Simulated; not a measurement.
Given:

```yaml
crystal:
  lattice:
    - [3.76589, 0.00000, 0.00000]
    - [-1.88294, 3.26135, 0.00000]
    - [0.00000, 0.00000, 6.18359]
  atoms:
    - { symbol: Zn, position: [0.33333, 0.66667, 0.00047] }
    - { symbol: Zn, position: [0.66667, 0.33333, 0.50047] }
    - { symbol: S, position: [0.33333, 0.66667, 0.37453] }
    - { symbol: S, position: [0.66667, 0.33333, 0.87453] }
```

The numbers are results of PBE with spin-orbit coupling, rigid bands (plane waves, PAW), not measurements. Condition of this run: hydrostatic pressure of 1 GPa (compression positive) (the target of the relaxation). How the cell was made: cell and atoms relaxed with PBEsol, then loaded as said.

What conductivity effective mass do dilute electrons have at 300 K?

0.20 (x), 0.20 (y), 0.175 (z) mₑ.

What conductivity effective mass do dilute holes have at 300 K?

1.03 (x), 1.03 (y), 1.52 (z) mₑ.

And the band gap?

2.33 eV at this level; semilocal functionals usually fall short of the measured gap.

Rigid bands, one relaxation time for all states, no polarons. Geometry: cell and atoms relaxed with PBEsol.

ZnS under load (space group P6_3mc) is not the form stable at room temperature and pressure; it is a metastable, high-pressure, high- or low-temperature or hypothetical form.
